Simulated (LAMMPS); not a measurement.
Atomistic model of a symmetric tilt boundary about [001] in Al (fcc), boundary plane (530) of one grain on (5-30) of the other.

Computed with classical force field (static), pair style eam/alloy, file AlCu.eam.alloy (LAMMPS).

```yaml
boundary energy (lowest found): 0.410 J/m²
excess_volume: 0.30 Å
"Σ": 17
rotation_about_the_axis: 61.93 °
disorientation (full cubic symmetry): 28.07 °
largest_excess_energy_of_an_atom: 0.17 eV
lattice constant at 0 K: 4.050 Å
cost: about 50 core-seconds (a rough figure)
```

Potential: file AlCu.eam.alloy of the LAMMPS distribution; its header cites Cai and Ye, Phys Rev B, 54, 8398-8410 (1996).
